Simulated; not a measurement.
A computed series for Mg: pressure series

Start from Mg in the hcp (Mg type) structure (space group P6_3/mmc, No. 194).

```
CELL_PARAMETERS angstrom
      3.16673     0.00000     0.00000
     -1.58337     2.74247     0.00000
      0.00000     0.00000     5.18900
ATOMIC_POSITIONS crystal
  Mg 0.33333 0.66667 0.75000
  Mg 0.66667 0.33333 0.25000
```

Cell and atoms are relaxed at each pressure.

Computed with PBEsol, no spin-orbit coupling, on a 17×17×9 k-mesh with 0.05 eV Fermi-Dirac smearing. The c/a ratio is not converged with the k-mesh: near zero pressure, a 12×12×6 mesh gave a = 3.189 Å and c = 5.114 Å at almost the same volume. That shift in c/a is larger than its whole change in the table, so its trend with pressure can't be trusted. The shortest distances can also be off by a few pm; the densities are hardly affected.

| change | shortest interatomic distance | density | c/a ratio |
|---|---|---|---|
| base | 316.7 pm | 1.79 g/cm³ | 1.639 |
| pressure −2 GPa | 322.9 pm | 1.69 g/cm³ | 1.641 |
| pressure −1 GPa | 319.6 pm | 1.74 g/cm³ | 1.640 |
| pressure 0.9 GPa | 314.3 pm | 1.83 g/cm³ | 1.638 |
| pressure 2.1 GPa | 311.5 pm | 1.88 g/cm³ | 1.637 |
| pressure 4.5 GPa | 306.7 pm | 1.98 g/cm³ | 1.634 |
| pressure 9 GPa | 299.2 pm | 2.13 g/cm³ | 1.631 |
| pressure 15 GPa | 291.6 pm | 2.30 g/cm³ | 1.628 |
| pressure 22.5 GPa | 284.4 pm | 2.47 g/cm³ | 1.626 |
| pressure 30 GPa | 278.7 pm | 2.63 g/cm³ | 1.626 |

Load acts through the strain it causes; cell and atoms are relaxed under it. Whether these cells are dynamically stable was not tested. Competing high-pressure phases were not computed.
